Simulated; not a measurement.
## GaP: uniaxial strain ε_zz = −1.36 %

Base system: GaP in the zinc blende structure (space group F-43m, No. 216; a = 5.506 Å). Axes: x, y, z lie along the cube axes.

Now apply this change: the cell is compressed by 1.36 % along z with no lateral relaxation; the atoms relax in the strained cell.

Method: PBE, no spin-orbit coupling, earlier PAW set. Settings: 10×10×10 k-points, 0.05 eV Fermi–Dirac smearing.

```json
[
 {"quantity": "volume per atom", "base": "20.87 Å³", "changed": "20.59 Å³", "shift": "-0.28 Å³"},
 {"quantity": "space group", "base": "F-43m (No. 216)", "changed": "I-4m2 (No. 119)", "shift": "–"},
 {"quantity": "shortest interatomic distance", "base": "2.384 Å", "changed": "2.374 Å", "shift": "-0.0108 Å"},
 {"quantity": "energy relative to the base (free energy F)", "base": "0 meV/atom", "changed": "+1.5 meV/atom", "shift": "+1.5 meV/atom"},
 {"quantity": "pressure (mean of the normal stresses, compression positive)", "base": "0.01 GPa", "changed": "1.09 GPa", "shift": "+1.08 GPa"},
 {"quantity": "band gap", "base": "1.58 eV", "changed": "1.50 eV", "shift": "-0.08 eV"},
 {"quantity": "gap character", "base": "direct at Γ", "changed": "indirect, Γ → Γ–M (87 % along)", "shift": "–"},
 {"quantity": "smallest direct gap", "base": "1.58 eV", "changed": "1.64 eV", "shift": "+0.06 eV"},
 {"quantity": "electron mass", "base": "0.10 mₑ (at Γ)", "changed": "1.0 mₑ along k, 0.23 mₑ across (off the special points)", "shift": "–"},
 {"quantity": "hole mass", "base": "–", "changed": "0.10 mₑ along z, 0.38 mₑ across (at Γ)", "shift": "–"},
 {"quantity": "valence-band top at Γ (three highest levels, from the VBM)", "base": "0.00, 0.00, 0.00 eV", "changed": "0.00, -0.07, -0.07 eV", "shift": "–"},
 {"quantity": "stress (xx, yy, zz, yz, xz, xy; compression positive)", "base": "–", "changed": "(0.76, 0.76, 1.74, 0.00, 0.00, 0.00) GPa", "shift": "–"}
]
```

Final structure:

```
GaP
1.0
    0.00000     2.75322     2.71578
    2.75322     0.00000     2.71578
    2.75322     2.75322     0.00000
P Ga
1 1
Cartesian
  4.12983   4.12983   4.07367
  0.00000   0.00000   0.00000
```

Cost of the whole job for the changed cell (relaxation, final SCF and bands): roughly 15 core-seconds.

Effective masses come from finite differences of ±0.01 Å⁻¹. Along k means along the line from Γ to the band edge. No phonon test of stability was made. The real GaP has an indirect gap at ambient pressure; PBE orders its close-lying valleys differently. k-point labels follow each cell's own Brillouin zone.
